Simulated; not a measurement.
An input for (AlN)4/(GaN)4 wurtzite (11-20) superlattice on AlN:

Input:
```yaml
crystal:
  lattice:
    - [5.421758956, 0.0, 0.0]
    - [0.0, 5.018152771, 0.0]
    - [0.0, 0.0, 12.858573493]
  atoms:
    - { symbol: Al, position: [0.0, 0.0, 0.0] }
    - { symbol: N, position: [0.0, 0.376, 0.0] }
    - { symbol: Al, position: [0.6666667, 0.5, 0.0] }
    - { symbol: N, position: [0.6666667, 0.876, 0.0] }
    - { symbol: Al, position: [0.5, 0.0, 0.1217176] }
    - { symbol: N, position: [0.5, 0.376, 0.1217176] }
    - { symbol: Al, position: [0.1666667, 0.5, 0.1217176] }
    - { symbol: N, position: [0.1666667, 0.876, 0.1217176] }
    - { symbol: Al, position: [0.0, 0.0, 0.2434352] }
    - { symbol: N, position: [0.0, 0.376, 0.2434352] }
    - { symbol: Al, position: [0.6666667, 0.5, 0.2434352] }
    - { symbol: N, position: [0.6666667, 0.876, 0.2434352] }
    - { symbol: Al, position: [0.5, 0.0, 0.3651527] }
    - { symbol: N, position: [0.5, 0.376, 0.3651527] }
    - { symbol: Al, position: [0.1666667, 0.5, 0.3651527] }
    - { symbol: N, position: [0.1666667, 0.876, 0.3651527] }
    - { symbol: Ga, position: [0.0, 0.0, 0.4901527] }
    - { symbol: N, position: [0.0, 0.376, 0.4901527] }
    - { symbol: Ga, position: [0.6666667, 0.5, 0.4901527] }
    - { symbol: N, position: [0.6666667, 0.876, 0.4901527] }
    - { symbol: Ga, position: [0.5, 0.0, 0.6184352] }
    - { symbol: N, position: [0.5, 0.376, 0.6184352] }
    - { symbol: Ga, position: [0.1666667, 0.5, 0.6184352] }
    - { symbol: N, position: [0.1666667, 0.876, 0.6184352] }
    - { symbol: Ga, position: [0.0, 0.0, 0.7467176] }
    - { symbol: N, position: [0.0, 0.376, 0.7467176] }
    - { symbol: Ga, position: [0.6666667, 0.5, 0.7467176] }
    - { symbol: N, position: [0.6666667, 0.876, 0.7467176] }
    - { symbol: Ga, position: [0.5, 0.0, 0.875] }
    - { symbol: N, position: [0.5, 0.376, 0.875] }
    - { symbol: Ga, position: [0.1666667, 0.5, 0.875] }
    - { symbol: N, position: [0.1666667, 0.876, 0.875] }
basis:
  ecutwfc: 420
  ecutrho_ratio: 4
  xc_grid: 2
kpoints:
  mp_grid: { grid: [5, 5, 2] }
hamiltonian:
  xc: pbe
  dispersion: none
  pseudopotentials: { kind: paw }
scf:
  n_extra_bands: 17
  occupations: { method: fermi_dirac, width: 0.01 }
output:
  forces: true
  stress: true
  eigenstates:
    kpoints:
      - [0, 0, 0]
      - [0, 0, 0.5]
      - [0.5, 0.5, 0]
      - [0.5, 0, 0]
      - [0, 0.5, 0]
    e_range: [-4.0, 6.0]
    localisation: true
relax:
  f_tol: 0.02
  max_steps: 60
  cell: { fix: [a, b, angles], stress_tol: 0.08 }
```

Method: PBE (plane waves to 420 eV, PAW). Spin–orbit coupling is left out. Its k-point mesh 5×5×2, Fermi–Dirac width 0.01 eV.

### Question
Write the closing report of this run, without the band table and long remarks, to eight decimals at most.

### Answer
```
SCF converged after 5 iterations
Free energy (F): -40736.878913 eV
Harris-Foulkes:  -40736.878913 eV  (|F-HF|=7.28e-11)
Internal energy: -40736.878913 eV  (E = F + TS)
E sigma→0 (E₀):  -40736.878913 eV
Fermi energy:    10.034285 eV
--- Per-component energies (eV) ---
  E_band       = 16.444276
  E_kinetic    = 3253.985715
  E_local      = -27854.053285  (includes V_loc(G=0)·N_el)
  E_nonlocal   = 4239.235157
  E_hartree    = 13000.727132
  E_xc         = -1845.520323
  E_vxc        = -1937.515207  (∫ρ·V_xc dr)
  E_paw        = -21725.004783  (= ΣΔE_a)
  E_vpaw       = -3686.663458  (= ΣTr[D̂ρ^β])
  E_aug_tail   = 0.001138  (compensation charges beyond the density's cutoff)
  E_ewald      = -9806.249664
  E_smearing   = 0.000000  (= −TS)
  E_closure    = 0.000000  (closes the sum)
  Σ components = -40736.878913   (vs F -40736.878913, Δ=0.00e0)
--- Forces (eV/Å), atoms counted from 1 ---
  atom   1  Al    -0.00272623    -0.00214103     0.00077647
  atom   2  N      0.00245904     0.00420356    -0.00176185
  atom   3  Al     0.00272623    -0.00214103     0.00077647
  atom   4  N     -0.00245904     0.00420356    -0.00176185
  atom   5  Al     0.00056089    -0.00174046     0.00122128
  atom   6  N      0.00286255     0.00181215    -0.00263016
  atom   7  Al    -0.00056089    -0.00174046     0.00122128
  atom   8  N     -0.00286255     0.00181215    -0.00263016
  atom   9  Al     0.00056089    -0.00174046    -0.00122128
  atom  10  N      0.00286255     0.00181215     0.00263016
  atom  11  Al    -0.00056089    -0.00174046    -0.00122128
  atom  12  N     -0.00286255     0.00181215     0.00263016
  atom  13  Al    -0.00272623    -0.00214103    -0.00077647
  atom  14  N      0.00245904     0.00420356     0.00176185
  atom  15  Al     0.00272623    -0.00214103    -0.00077647
  atom  16  N     -0.00245904     0.00420356     0.00176185
  atom  17  Ga     0.00198085    -0.00192722    -0.00429434
  atom  18  N      0.00266698     0.00101749     0.00094308
  atom  19  Ga    -0.00198085    -0.00192722    -0.00429434
  atom  20  N     -0.00266698     0.00101749     0.00094308
  atom  21  Ga     0.00093197    -0.00069047    -0.00544715
  atom  22  N     -0.00149062    -0.00048435     0.00023416
  atom  23  Ga    -0.00093197    -0.00069047    -0.00544715
  atom  24  N      0.00149062    -0.00048435     0.00023416
  atom  25  Ga     0.00093197    -0.00069047     0.00544715
  atom  26  N     -0.00149062    -0.00048435    -0.00023416
  atom  27  Ga    -0.00093197    -0.00069047     0.00544715
  atom  28  N      0.00149062    -0.00048435    -0.00023416
  atom  29  Ga     0.00198085    -0.00192722     0.00429434
  atom  30  N      0.00266698     0.00101749    -0.00094308
  atom  31  Ga    -0.00198085    -0.00192722     0.00429434
  atom  32  N     -0.00266698     0.00101749    -0.00094308
  max |Σ_I F_I| component: 1.99e-4 eV/Å
--- Stress (GPa, compression-positive) ---
        5.262006       0.000000      0.000000
        0.000000       8.554233       0.000000
       0.000000       0.000000      -0.045928
  P = ⅓ Tr σ = 4.5901 GPa (45.901 kbar)
--- Relaxed structure (5 steps of the walk, 5 accepted, 1 SCFs on fresh bases) ---
  F+E_penalty+E_count = -40736.87891331 eV   max|allowed force component| = 5.447e-3 eV/Å   (the final SCF, on the basis selected at the relaxed cell)
  cell:  # Å, volume = 349.5359 Å³
    - [5.42175896, 0.0, 0.0]
    - [0.0, 5.01815277, 0.0]
    - [0.0, 0.0, 12.84717561]
  atoms:
    - { symbol: Al, position: [-0.00075907, -0.00391539, 0.00016277] }
    - { symbol: N, position: [-0.00292751, 0.37378257, 0.00189065] }
    - { symbol: Al, position: [0.66742574, 0.49608461, 0.00016277] }
    - { symbol: N, position: [0.66959418, 0.87378257, 0.00189065] }
    - { symbol: Al, position: [0.49975616, -0.00525308, 0.12202036] }
    - { symbol: N, position: [0.49941322, 0.37552810, 0.12135622] }
    - { symbol: Al, position: [0.16691050, 0.49474692, 0.12202036] }
    - { symbol: N, position: [0.16725345, 0.87552810, 0.12135622] }
    - { symbol: Al, position: [-0.00024384, -0.00525308, 0.24313239] }
    - { symbol: N, position: [-0.00058678, 0.37552810, 0.24379653] }
    - { symbol: Al, position: [0.66691050, 0.49474692, 0.24313239] }
    - { symbol: N, position: [0.66725345, 0.87552810, 0.24379653] }
    - { symbol: Al, position: [0.49924093, -0.00391539, 0.36498998] }
    - { symbol: N, position: [0.49707249, 0.37378257, 0.36326210] }
    - { symbol: Al, position: [0.16742574, 0.49608461, 0.36498998] }
    - { symbol: N, position: [0.16959418, 0.87378257, 0.36326210] }
    - { symbol: Ga, position: [0.00205053, -0.00256303, 0.48993354] }
    - { symbol: N, position: [0.00815116, 0.38522569, 0.48843920] }
    - { symbol: Ga, position: [0.66461614, 0.49743697, 0.48993354] }
    - { symbol: N, position: [0.65851550, 0.88522569, 0.48843920] }
    - { symbol: Ga, position: [0.50188749, -0.00214090, 0.61811111] }
    - { symbol: N, position: [0.50625165, 0.38333604, 0.61861486] }
    - { symbol: Ga, position: [0.16477918, 0.49785910, 0.61811111] }
    - { symbol: N, position: [0.16041501, 0.88333604, 0.61861486] }
    - { symbol: Ga, position: [0.00188749, -0.00214090, 0.74704164] }
    - { symbol: N, position: [0.00625165, 0.38333604, 0.74653789] }
    - { symbol: Ga, position: [0.66477918, 0.49785910, 0.74704164] }
    - { symbol: N, position: [0.66041501, 0.88333604, 0.74653789] }
    - { symbol: Ga, position: [0.50205053, -0.00256303, 0.87521921] }
    - { symbol: N, position: [0.50815116, 0.38522569, 0.87671355] }
    - { symbol: Ga, position: [0.16461614, 0.49743697, 0.87521921] }
    - { symbol: N, position: [0.15851550, 0.88522569, 0.87671355] }
```

Cost: about 9 core-minutes (a rough figure).
